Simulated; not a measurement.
# How far PBE and r2SCAN part for TaC, uniaxial strain ε_yy = +0.54 %

The parent structure is TaC in the rock salt structure (space group Fm-3m, No. 225; a = 4.476 Å; relaxed with 0.1 eV smearing). Axes: x, y, z lie along the cube axes.

(Cell as relaxed with PBE.)

Levels (PAW): PBE (420 eV, spin-orbit coupling left out); r2SCAN (500 eV, no SOC).

Each level relaxes its own structure.

```csv
base,PBE,r2SCAN
volume per atom,11.21 Å³,11.11 Å³
lattice parameter a,4.476 Å,4.462 Å
band gap,zero,zero
```

Perturbation: the cell is stretched by 0.54 % along y with no lateral relaxation, atoms relaxed at fixed cell.

```csv
quantity,PBE,r2SCAN
shortest interatomic distance,2.238 Å,2.231 Å
"pressure (mean of the normal stresses, compression positive)",-1.7 GPa,-1.8 GPa
energy relative to the base (free energy F),+0.7 meV/atom,+0.7 meV/atom
```

PBE's shortest interatomic distance lies 0.007 Å above r2SCAN's (0.3 %); the two agree on the energy relative to the base. Neither level is exact; r2SCAN is the comparison here, not a measurement.

No phonon test of stability was made. The final runs are not spin-polarised. An odd electron count without spin: TaC.
